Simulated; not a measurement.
Here is the system:

End structure of CO on the 1x1 (111) surface of fcc Pt, one in a 2x2 cell, started at the site 'hollow Pt-Pt-Pt over Pt at depth 4.6 Å':

```xyz
18
Lattice="5.6144 0.0000 0.0000 -2.8072 4.8622 0.0000 0.0000 0.0000 26.0000" Properties=species:S:1:pos:R:3 pbc="T T T"
Pt     0.0000     1.6207     9.5649
Pt    -1.4036     4.0519     9.5649
Pt     2.8072     1.6207     9.5649
Pt     1.4036     4.0519     9.5649
Pt     1.4036     0.8104    11.8668
Pt     0.0000     3.2415    11.8668
Pt     4.2108     0.8104    11.8668
Pt     2.8072     3.2415    11.8668
Pt     0.0061     0.0035    14.1432
Pt    -1.4036     2.4311    14.1858
Pt     2.8011     0.0035    14.1432
Pt     1.4036     2.4241    14.1432
Pt    -0.0190     1.6317    16.5425
Pt    -1.4036     4.0299    16.5425
Pt     2.8262     1.6317    16.5425
Pt     1.4036     4.0519    16.4034
C      1.4036     0.8104    17.8756
O      1.4036     0.8104    19.0612
```

Slab: 18 atoms, 6.9 Å thick at the start under the adsorbate (thin: gaps and levels are the slab's own); k 6x6x1, smearing 0.1 eV, dipole-corrected; single point; on the structure that PBE left under its start's symmetry; no spin, no spin-orbit, no U, no dispersion correction. At the end it is bonded to 3 Pt. In PBE it is, or lies within 0.03 eV of, the lowest of the starts that converged; the order may differ at this level.

A negative adsorption energy means that the adsorbate is more stable on the surface than in its reference.

### Question
Give the change of the work function at the level r2SCAN, at the PBE geometry.

### Answer
0.91 eV

### Question
Give the work function of the top face at the level r2SCAN, at the PBE geometry.

### Answer
6.66 eV

### Question
What is the computed change of the step from the bottom to the top vacuum level, against the clean slab (r2SCAN, at the PBE geometry)?

### Answer
0.93 eV

### Question
Give the adsorption energy against CO(g) at the same level at the level r2SCAN, at the PBE geometry.

### Answer
-1.81 eV
